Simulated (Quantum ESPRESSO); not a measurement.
Worked example: self-consistent single point of a (001) slab of TiN (cut from a parent of space group no. 225; 8 atoms in the cell) in Quantum ESPRESSO

Method: PBEsol, PseudoDojo standard norm-conserving (PBESOL) pseudopotentials (plane waves; Quantum ESPRESSO).

Input:

```fortran
&CONTROL
    calculation = 'scf'
    prefix = 'run'
    outdir = './work'
    pseudo_dir = './'
    tprnfor = .true.
    tstress = .true.
/
&SYSTEM
    ibrav = 6
    celldm(1) = 5.693977250
    celldm(3) = 6.76766696879
    nat = 8
    ntyp = 2
    ecutwfc = 85
    occupations = 'smearing'
    smearing = 'fd'
    degauss = 0.0073499
/
&ELECTRONS
    conv_thr = 1.0e-11
    mixing_beta = 0.3
    mixing_mode = 'local-TF'
/
ATOMIC_SPECIES
N     14.0070  N.upf
Ti    47.8670  Ti.upf
ATOMIC_POSITIONS {alat}
N     0.500000000    0.500000000    3.030277027
N     0.000000000    0.000000000    2.323170879
N     0.500000000    0.500000000    4.444496090
N     0.000000000    0.000000000    3.737389942
Ti    0.000000000    0.000000000    3.030277027
Ti    0.500000000    0.500000000    2.323170879
Ti    0.000000000    0.000000000    4.444496090
Ti    0.500000000    0.500000000    3.737389942
K_POINTS {automatic}
7 7 1  0 0 0
```

Output, abridged:

```
     G-vector sticks info
     --------------------
     sticks:   dense  smooth     PW     G-vecs:    dense   smooth      PW
     Sum         877     877    249               132439   132439   20297

     bravais-lattice index     =            6
     lattice parameter (alat)  =       5.6940  a.u.
     unit-cell volume          =    1249.3559 (a.u.)^3
     number of atoms/cell      =            8
     number of atomic types    =            2
     number of electrons       =        68.00
     number of Kohn-Sham states=           41
     kinetic-energy cutoff     =      85.0000  Ry
     charge density cutoff     =     340.0000  Ry
     scf convergence threshold =      1.0E-11
     mixing beta               =       0.3000
     number of iterations used =            8  local-TF  mixing
     Exchange-correlation= PBESOL
                           (   1   4  10   8   0   0   0)

     crystal axes: (cart. coord. in units of alat)
               a(1) = (   1.000000   0.000000   0.000000 )
               a(2) = (   0.000000   1.000000   0.000000 )
               a(3) = (   0.000000   0.000000   6.767667 )

     reciprocal axes: (cart. coord. in units 2 pi/alat)
               b(1) = (  1.000000  0.000000  0.000000 )
               b(2) = (  0.000000  1.000000  0.000000 )
               b(3) = (  0.000000  0.000000  0.147761 )

     ./N.upf
     Pseudo is Norm-conserving + core correction, Zval =  5.0
     Using radial grid of 1058 points,  4 beta functions with:

     ./Ti.upf
     Pseudo is Norm-conserving + core correction, Zval = 12.0
     Using radial grid of 1586 points,  6 beta functions with:

     atomic species   valence    mass     pseudopotential
     N                 5.00    14.00700     N ( 1.00)
     Ti               12.00    47.86700     Ti( 1.00)

     16 Sym. Ops., with inversion, found ( 8 have fractional translation)

   Cartesian axes

     site n.     atom                  positions (alat units)
         1        N      tau(   1) = (   0.5000000   0.5000000   3.0302770  )
         2        N      tau(   2) = (   0.0000000   0.0000000   2.3231709  )
         3        N      tau(   3) = (   0.5000000   0.5000000   4.4444961  )
         4        N      tau(   4) = (   0.0000000   0.0000000   3.7373899  )
         5        Ti     tau(   5) = (   0.0000000   0.0000000   3.0302770  )
         6        Ti     tau(   6) = (   0.5000000   0.5000000   2.3231709  )
         7        Ti     tau(   7) = (   0.0000000   0.0000000   4.4444961  )
         8        Ti     tau(   8) = (   0.5000000   0.5000000   3.7373899  )

     number of k points=    10  Fermi-Dirac smearing, width (Ry)=  0.0073
                       cart. coord. in units 2pi/alat
        k(    1) = (   0.0000000   0.0000000   0.0000000), wk =   0.0408163
        k(    2) = (   0.0000000   0.1428571   0.0000000), wk =   0.1632653
        k(    3) = (   0.0000000   0.2857143   0.0000000), wk =   0.1632653
   [... 7 lines left out ...]

     Dense  grid:   132439 G-vectors     FFT dimensions: (  36,  36, 240)

     Initial potential from superposition of free atoms

     starting charge      67.9940, renormalised to      68.0000

     negative rho (up, down):  2.006E-05 0.000E+00

     Self-consistent Calculation

     iteration #  1     ecut=    85.00 Ry     beta= 0.30
     Davidson diagonalization with overlap
     ethr =  1.00E-02,  avg # of iterations =  2.0

     total energy              =    -558.21633045 Ry
     estimated scf accuracy    <       3.90987464 Ry

     iteration #  2     ecut=    85.00 Ry     beta= 0.30
     Davidson diagonalization with overlap
     ethr =  5.75E-03,  avg # of iterations =  1.0

     total energy              =    -557.69592975 Ry
     estimated scf accuracy    <       1.83781581 Ry

     iteration #  3     ecut=    85.00 Ry     beta= 0.30
     Davidson diagonalization with overlap
     ethr =  2.70E-03,  avg # of iterations =  5.2

     total energy              =    -558.04671896 Ry
     estimated scf accuracy    <       0.56435074 Ry

   [... 32 blocks of this kind left out ...]

     iteration # 36     ecut=    85.00 Ry     beta= 0.30
     Davidson diagonalization with overlap
     ethr =  1.00E-13,  avg # of iterations =  8.5

     total energy              =    -558.07014530 Ry
     estimated scf accuracy    <          3.0E-11 Ry

     iteration # 37     ecut=    85.00 Ry     beta= 0.30
     Davidson diagonalization with overlap
     ethr =  1.00E-13,  avg # of iterations =  2.7

     End of self-consistent calculation

          k = 0.0000 0.0000 0.0000 ( 16605 PWs)   bands (ev):

   -52.1709 -52.1687 -52.0306 -51.9703 -28.7387 -28.7002 -28.4717 -28.3991
   -28.3991 -28.3760 -28.3760 -28.2979 -28.2979 -28.2468 -28.2201 -28.2201
   -11.1755 -10.4257  -9.8037  -9.7586  -0.5574  -0.0528   1.0637   2.1330
     2.2166   2.2166   2.4583   2.4583   2.6940   3.1124   3.1124   3.3204
     3.5383   3.5383   4.0745   4.6798   5.3329   5.5344   5.5344   6.2104
     6.4965

          k = 0.0000 0.1429 0.0000 ( 16553 PWs)   bands (ev):

   -52.1638 -52.1621 -52.0229 -51.9682 -28.7216 -28.7062 -28.5363 -28.4565
   -28.3880 -28.3842 -28.3801 -28.3653 -28.2912 -28.2690 -28.2246 -28.2191
   -10.9267 -10.2067  -9.6199  -9.5546  -0.6220  -0.1963   0.8417   0.9663
     1.4777   1.6576   1.6611   1.8444   2.1782   2.2037   2.4122   2.6202
     4.0023   4.4320   4.9299   5.3255   5.5251   5.5261   5.6477   6.3460
     6.5492

   [... 8 blocks of this kind left out ...]

     the Fermi energy is     5.4938 ev

!    total energy              =    -558.07014530 Ry
     estimated scf accuracy    <          8.6E-12 Ry
     smearing contrib. (-TS)   =      -0.01089716 Ry
     internal energy E=F+TS    =    -558.05924813 Ry

     The total energy is F=E-TS. E is the sum of the following terms:
     one-electron contribution =   -4125.58903808 Ry
     hartree contribution      =    2073.11418388 Ry
     xc contribution           =     -93.37441788 Ry
     ewald contribution        =    1587.79002395 Ry

     convergence has been achieved in  37 iterations

     Forces acting on atoms (cartesian axes, Ry/au):

     atom    1 type  1   force =     0.00000000    0.00000000   -0.02903698
     atom    2 type  1   force =     0.00000000    0.00000000   -0.03294486
     atom    3 type  1   force =     0.00000000    0.00000000    0.03294486
     atom    4 type  1   force =     0.00000000    0.00000000    0.02903698
     atom    5 type  2   force =     0.00000000    0.00000000   -0.00534258
     atom    6 type  2   force =     0.00000000    0.00000000    0.08392100
     atom    7 type  2   force =     0.00000000    0.00000000   -0.08392100
     atom    8 type  2   force =     0.00000000    0.00000000    0.00534258

     Total force =     0.134162     Total SCF correction =     0.000009

          total   stress  (Ry/bohr**3)                   (kbar)     P=      -80.17
  -0.00062628   0.00000000   0.00000000          -92.13        0.00        0.00
   0.00000000  -0.00062628   0.00000000            0.00      -92.13        0.00
   0.00000000   0.00000000  -0.00038246            0.00        0.00      -56.26

   JOB DONE.
```

The run converged in 37 iterations.

The starting cell has typed, rounded lattice constants, without a prior relaxation at this level. The slab is cut from that crystal, and its faces are unrelaxed. Its lattice was rescaled by up to half a per cent. Spin polarisation is off, so a magnetic state, if there is one, cannot be reached. Forces in this geometry exceed 1 eV/Å.

Cost on one core of a shared machine: roughly 5 min.
